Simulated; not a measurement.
The parent structure is Mg2FeH6 (space group Fm-3m, No. 225).

```yaml
crystal:
  lattice:
    - [0.00000, 3.17202, 3.17202]
    - [3.17202, 0.00000, 3.17202]
    - [3.17202, 3.17202, 0.00000]
  atoms:
    - { symbol: Mg, position: [0.25000, 0.25000, 0.25000] }
    - { symbol: Mg, position: [0.75000, 0.75000, 0.75000] }
    - { symbol: Fe, position: [0.00000, 0.00000, 0.00000] }
    - { symbol: H, position: [0.75561, 0.24439, 0.75561] }
    - { symbol: H, position: [0.24439, 0.75561, 0.24439] }
    - { symbol: H, position: [0.75561, 0.24439, 0.24439] }
    - { symbol: H, position: [0.24439, 0.75561, 0.75561] }
    - { symbol: H, position: [0.75561, 0.75561, 0.24439] }
    - { symbol: H, position: [0.24439, 0.24439, 0.75561] }
```

Cartesian axes are those of the cell as printed.

Method: PBEsol (PAW, without spin-orbit coupling).

One change was made to it. Results:

```csv
quantity,base,after
electron mass (principal values),"0.64, 0.64, 2.9 mₑ","0.63, 0.63, 2.8 mₑ"
pressure,0.01 GPa,-0.76 GPa
largest internal atomic displacement,–,0.003 Å
band gap,1.80 eV,1.79 eV
shortest interatomic distance,1.550 Å,1.552 Å
```

### Question
Which of these changes matches the shifts?
(A) isotropic strain −5.39 %
(B) isotropic strain +0.31 %
(C) biaxial strain +4.61 %, plane normal [110]

### Answer
B, isotropic strain +0.31 %. For comparison, the pressure in the other runs: biaxial strain +4.61 %, plane normal [110] gives -4.88 GPa; isotropic strain −5.39 % gives 19.08 GPa.

A biaxial case was relaxed in a doubled cell and then solved in the primitive one. Masses are band curvatures over ±0.01 Å⁻¹ around the edge. Relaxations can't break the symmetry they start with, and stability was not tested. So far from ambient conditions the real material may have changed phase. Starting moments died away in a run here; a magnetic solution may still exist. No spin polarisation for Mg2FeH6.
